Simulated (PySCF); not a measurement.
PySCF 2.14.0, R2SCAN/def2-svp, df: Al(OH2)6 (O.O.O.O.O.O.[Al+3]), charge +3, multiplicity 1, 19 atoms. The geometry is a generated start, not checked to be a minimum at this level.

task: energy
method: r2scan
basis: def2-svp
two-electron scheme: density fitting
mol.max_memory: 3000 MB
mf.max_cycle: 100
mf.init_guess: minao (default)
mf.DIIS: CDIIS (default)
mf.diis_space: 8 (default)
mf.conv_tol: 1e-09 (default)
mf.grids.level: 3 (default)
basis functions: 162
grid points: 221368

```xyz
19

Al    -0.0015    -0.0002     0.0000
O      1.2176    -0.6707    -1.2927
H      1.6491    -0.1803    -2.0086
H      1.5651    -1.5728    -1.3703
O     -1.2309     0.6782     1.2746
H     -1.2490     1.5641     1.6710
H     -1.9703     0.2046     1.6884
O     -1.2018     0.4668    -1.3926
H     -1.0142     0.6191    -2.3322
H     -2.1603     0.5961    -1.3040
O     -0.8013    -1.7063     0.1340
H     -0.8572    -2.2957     0.9024
H     -1.2462    -2.1842    -0.5866
O      0.8089     1.7032    -0.1155
H      0.4144     2.5374    -0.4134
H      1.7330     1.9188     0.0906
O      1.1993    -0.4699     1.3925
H      1.7824    -1.2438     1.4570
H      1.3627     0.0355     2.2055
```

Charge 3 and multiplicity 1 are set for this test and not shown to be the ground state.

One run each on 2 threads, 1 BLAS thread. Values of level_shift (Hartree) tried: 0 (default), 0.1, 0.3, 1.

### Question
Predict the course of the Fock builds along this series.

### Answer
Fewest Fock builds, within one of each other: 0 (default) with 11, 0.1 with 11. The count rises to 24 at 1. All converge to one solution.

| level_shift (Hartree) | Fock builds | end |
|---|---|---|
| 0 (default) | 11 | same solution |
| 0.1 | 11 | same solution |
| 0.3 | 13 | same solution |
| 1 | 24 | same solution |
